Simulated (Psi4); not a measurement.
Psi4 1.11, PBE0/def2-tzvp: Ga2(mu-H)2(H)4 ([GaH3].[GaH3]), 8 atoms. The geometry is a generated start, not checked to be a minimum at this level.

```yaml
task: gradient
method: pbe0
basis: def2-tzvp
memory: 7 GB
scf_type: df (default)
guess: auto, which took SAD (default)
diis_max_vecs: 10 (default)
scf_initial_accelerator: adiis (default)
e_convergence: 1e-08 (default)
d_convergence: 1e-08 (default)
basis functions (reference run): 132
grid points (reference run): 1464234
```

```xyz
8

Ga     1.3236    -0.0346    -0.0019
Ga    -1.3189     0.0316     0.0063
H     -0.0139     1.2587     0.0137
H      2.0806     0.0041     1.3507
H      2.0255    -0.0018    -1.3843
H      0.0027    -1.2571     0.0216
H     -2.0669     0.0040     1.3636
H     -2.0326    -0.0049    -1.3695
```
Charge 0, spin multiplicity 1.

Differences are taken against the run with dft_radial_points = 200, dft_spherical_points = 974, dft_pruning_scheme = none (default); no run here is proven converged. Single runs; times are not shown.

Settings tried, all else as in the reference:
- dft_radial_points = 75 (default), dft_spherical_points = 302 (default)
- dft_radial_points = 99, dft_spherical_points = 590
- dft_radial_points = 75 (default), dft_spherical_points = 302 (default), dft_pruning_scheme = treutler
- dft_radial_points = 50, dft_spherical_points = 194
- dft_radial_points = 99, dft_spherical_points = 590, dft_pruning_scheme = treutler
- dft_radial_points = 99, dft_spherical_points = 590, dft_pruning_scheme = robust
- dft_radial_points = 25, dft_spherical_points = 50
- dft_radial_points = 75 (default), dft_spherical_points = 434
- dft_radial_points = 35, dft_spherical_points = 110
- dft_radial_points = 150, dft_spherical_points = 770
- dft_radial_points = 75 (default), dft_spherical_points = 302 (default), dft_pruning_scheme = robust

### Question
Which of these stay within 0.10 meV/atom in energy, 1.0 meV/Å in forces (largest component) of the reference run?

### Answer
Within it: dft_radial_points = 150, dft_spherical_points = 770; dft_radial_points = 99, dft_spherical_points = 590, dft_pruning_scheme = robust; dft_radial_points = 99, dft_spherical_points = 590; dft_radial_points = 75 (default), dft_spherical_points = 434; dft_radial_points = 75 (default), dft_spherical_points = 302 (default); dft_radial_points = 75 (default), dft_spherical_points = 302 (default), dft_pruning_scheme = robust. Outside: dft_radial_points = 75 (default), dft_spherical_points = 302 (default), dft_pruning_scheme = treutler; dft_radial_points = 99, dft_spherical_points = 590, dft_pruning_scheme = treutler; dft_radial_points = 50, dft_spherical_points = 194; dft_radial_points = 25, dft_spherical_points = 50; dft_radial_points = 35, dft_spherical_points = 110.

```json
[
 {"setting": "the reference", "grid points": "1464234", "energy against the reference": "—", "difference in forces (largest component)": "—"},
 {"setting": "dft_radial_points = 150, dft_spherical_points = 770", "grid points": "872963", "energy against the reference": "under 0.001 meV/atom", "difference in forces (largest component)": "0.0050 meV/Å"},
 {"setting": "dft_radial_points = 99, dft_spherical_points = 590, dft_pruning_scheme = robust", "grid points": "310932", "energy against the reference": "−0.0051 meV/atom", "difference in forces (largest component)": "0.023 meV/Å"},
 {"setting": "dft_radial_points = 99, dft_spherical_points = 590", "grid points": "442332", "energy against the reference": "−0.0052 meV/atom", "difference in forces (largest component)": "0.026 meV/Å"},
 {"setting": "dft_radial_points = 75 (default), dft_spherical_points = 434", "grid points": "248466", "energy against the reference": "+0.013 meV/atom", "difference in forces (largest component)": "0.19 meV/Å"},
 {"setting": "dft_radial_points = 75 (default), dft_spherical_points = 302 (default)", "grid points": "173256", "energy against the reference": "+0.011 meV/atom", "difference in forces (largest component)": "0.43 meV/Å"},
 {"setting": "dft_radial_points = 75 (default), dft_spherical_points = 302 (default), dft_pruning_scheme = robust", "grid points": "118812", "energy against the reference": "+0.017 meV/atom", "difference in forces (largest component)": "0.45 meV/Å"},
 {"setting": "dft_radial_points = 75 (default), dft_spherical_points = 302 (default), dft_pruning_scheme = treutler", "grid points": "95580", "energy against the reference": "−3.4 meV/atom", "difference in forces (largest component)": "13 meV/Å"},
 {"setting": "dft_radial_points = 99, dft_spherical_points = 590, dft_pruning_scheme = treutler", "grid points": "232404", "energy against the reference": "−3.5 meV/atom", "difference in forces (largest component)": "14 meV/Å"},
 {"setting": "dft_radial_points = 50, dft_spherical_points = 194", "grid points": "75122", "energy against the reference": "−4.5 meV/atom", "difference in forces (largest component)": "2.8 meV/Å"},
 {"setting": "dft_radial_points = 25, dft_spherical_points = 50", "grid points": "9709", "energy against the reference": "−8.1 meV/atom", "difference in forces (largest component)": "230 meV/Å"},
 {"setting": "dft_radial_points = 35, dft_spherical_points = 110", "grid points": "29873", "energy against the reference": "−50 meV/atom", "difference in forces (largest component)": "29 meV/Å"}
]
```

Total energies are compared; such shifts often cancel in part in energy differences. The gradients leave out the derivatives of the grid weights. The tolerance is a choice made for this comparison.
